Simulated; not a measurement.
Consider a periodic stack without vacuum, epsilon TaN (1 0 0) on wurtzite GaN (1 1 0) (film strained to the substrate, started from cuts of the bulks and a machine-learned relaxation; slabs Ga18N18 and Ta12N12, which can lie off the formulas): substrate slab Ga18N18, film Ta12N12, surface cells [[0, 1], [-1, 0]] and [[0, 2], [-1, 0]], film strained by -4.6 and +0.3 %, outermost planes GaN/GaN and NTa/NTa as cut, which need not be the usual terminations and can put a slab off its formula. Its start:

```
CELL_PARAMETERS angstrom
      5.57456     0.00000     0.00743
      0.00000     5.24310    -0.01651
      2.35746    -1.83087    25.48980
ATOMIC_POSITIONS crystal
  Ga 0.38533 0.52971 0.04212
  Ga 0.10897 0.04112 0.04894
  N  0.44395 0.89811 0.03863
  N  0.07564 0.39314 0.04740
  Ga 0.88730 0.54631 0.10609
  Ga 0.56506 0.05389 0.10422
  N  0.89304 0.92282 0.10699
  N  0.55244 0.42825 0.10418
  Ga 0.36125 0.57396 0.16795
  Ga 0.03337 0.07568 0.16948
  N  0.36708 0.95075 0.16732
  N  0.02820 0.45025 0.16999
  Ga 0.83399 0.59842 0.23218
  Ga 0.50321 0.09786 0.23119
  N  0.83572 0.97358 0.23174
  N  0.50209 0.47363 0.23107
  Ga 0.30850 0.62091 0.29417
  Ga 0.97551 0.12142 0.29450
  N  0.30841 0.99676 0.29430
  N  0.97563 0.49692 0.29474
  Ga 0.78040 0.64491 0.35710
  Ga 0.44799 0.14471 0.35720
  N  0.78057 0.02056 0.35742
  N  0.44750 0.52076 0.35759
  Ga 0.25234 0.66889 0.41999
  Ga 0.92339 0.16941 0.41950
  N  0.25552 0.04629 0.42130
  N  0.92013 0.54476 0.42000
  Ga 0.72813 0.69002 0.48425
  Ga 0.39626 0.19655 0.48442
  N  0.72694 0.06669 0.48226
  N  0.39343 0.57120 0.48349
  Ga 0.17995 0.72602 0.54268
  Ga 0.88991 0.23289 0.53988
  N  0.20960 0.09902 0.54991
  N  0.86900 0.58983 0.54490
  Ta 0.92200 0.78353 0.72082
  Ta 0.42443 0.78197 0.71221
  Ta 0.21504 0.18366 0.63674
  Ta 0.70860 0.17046 0.65126
  Ta 0.16265 0.33176 0.76083
  Ta 0.65746 0.33407 0.76137
  N  0.89819 0.06766 0.78745
  N  0.40091 0.04777 0.78189
  N  0.97871 0.89985 0.64840
  N  0.45868 0.89696 0.63699
  N  0.94712 0.38906 0.69593
  N  0.43019 0.38256 0.69432
  Ta 0.86608 0.35304 0.87337
  Ta 0.36693 0.36521 0.88162
  Ta 0.13303 0.86429 0.83090
  Ta 0.62513 0.86253 0.83111
  Ta 0.07534 0.78870 0.94180
  Ta 0.57244 0.83876 0.95382
  N  0.80687 0.53342 0.94628
  N  0.34389 0.53387 0.95631
  N  0.89159 0.57502 0.80547
  N  0.38938 0.56227 0.80850
  N  0.84496 0.97540 0.89538
  N  0.35581 0.97322 0.89731
```

The start was prepared with a machine-learned potential, and the result is one local minimum, with the in-plane cell held and forces under 0.04 eV/Å; the film can end far from its bulk form.

Level of theory: PBE (plane waves to 420 eV, PAW). Spin–orbit coupling is left out; the runs are not spin-polarised; PBE gaps are too small against experiment. Its k-point mesh 5×5×1, Fermi–Dirac width 0.05 eV.

Task: Predict the relaxed interface.

Result: 
```
Item                                                                                       Result
--------------------------------------------------------------------------------  ---------------
interface area                                                                            29.2 Å²
period                                                                                    24.72 Å
heights between the nearest atoms of the two slabs at the two interfaces          1.54 and 1.54 Å
Ga–Ta contacts across the interfaces within 1.22 times the sum of covalent radii   8, mean 2.91 Å
N–Ta contacts across the interfaces within 1.22 times the sum of covalent radii    4, mean 2.26 Å
Ga–N contacts across the interfaces within 1.22 times the sum of covalent radii    2, mean 2.01 Å
```
